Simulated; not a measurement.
**Response to strain in PbSe**

Base system: PbSe in the rock salt structure (space group Fm-3m, No. 225; a = 6.2178 Å). Axes: x, y, z lie along the cube axes.

Strains are applied to the cell and any free atomic positions relax; under biaxial strain the out-of-plane vector relaxes too.

Method: PBE/PAW, no spin-orbit coupling.

| biaxial strain, plane normal [001], relaxed out of plane (%) | out-of-plane strain (%) |
|---|---|
| -3 | 0.65 |
| -2.5 | 0.54 |
| -2 | 0.43 |
| -1.5 | 0.32 |
| -1 | ? |
| -0.5 | 0.10 |
| 0 | 0.00 |

### Question
Fit ε⊥ = −νε + γε² (strains in %) to the rows shown and predict the withheld row.

### Answer
Least squares on the printed values gives ν = 0.21 (the biaxial Poisson response) and γ = 0.003 (largest residual 0.00 %); this predicts 0.21 %, and the run gives 0.21 %, in agreement.

Stability against distortions was not tested.
